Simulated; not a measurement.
Base system: Bi$_{2}$Te$_{3}$ in the Bi2Te3 type structure (space group R-3m, No. 166).

```
CELL_PARAMETERS angstrom
      2.19356     1.26645    10.09527
     -2.19356     1.26645    10.09527
      0.00000    -2.53291    10.09527
ATOMIC_POSITIONS crystal
  Bi 0.40015 0.40015 0.40015
  Bi 0.59985 0.59985 0.59985
  Te 0.00000 0.00000 0.00000
  Te 0.20935 0.20935 0.20935
  Te 0.79065 0.79065 0.79065
```

Calculations: PBE-D3(BJ) (plane waves to 420 eV, PAW, without spin-orbit coupling).

Base values:

The band gap comes out as 0.26 eV and the gap character is direct at Γ.

The change: the layers are restacked (two layers a cell, second turned by 180° and not shifted, start P6_3/mmc; a/√3 is a third of the long diagonal of a hexagonal layer's cell, and shifts in brackets are in units of the in-plane vectors) and relaxed.

Starting cell:

```xyz
10
Lattice="-2.1936 -3.7994 0.0000 -2.1936 3.7994 0.0000 0.0000 0.0000 -20.1905" Properties=species:S:1:pos:R:3 pbc="T T T"
Te    -2.1936     1.2665     0.0000
Bi    -2.1936    -1.2665   -18.4590
Te     0.0000     0.0000   -16.4355
Bi    -2.1936     1.2665   -14.4120
Te    -2.1936    -1.2665   -12.6804
Te    -2.1936    -1.2665   -10.0953
Bi    -2.1936     1.2665    -8.3637
Te     0.0000     0.0000    -6.3402
Bi    -2.1936    -1.2665    -4.3167
Te    -2.1936     1.2665    -2.5852
```

Q: What happens to the band gap?

A: The band gap grows by 0.403 eV (0.26 eV → 0.67 eV).

Q: Estimate the effect on the energy relative to the base.

A: The energy goes up by 46 meV/atom.

Q: How does this affect the gap character?

A: The gap character (in this cell's own zone, which can be folded) goes from direct at Γ to indirect, Γ–M (29 % along) → Γ.

Bi2Te3 is truly a narrow-gap semiconductor, but spin-orbit coupling, missing from these runs, is strong in it and inverts the band edges at Γ, so the gaps and their character here are those of the scalar model only. The restacked cell is hypothetical: it kept P6_3/mmc while relaxing, which holds the outer Te atoms of neighbouring layers directly atop each other. No phonon test of stability was made. k-point labels follow each cell's own Brillouin zone.

The program is a code for electronic structure.
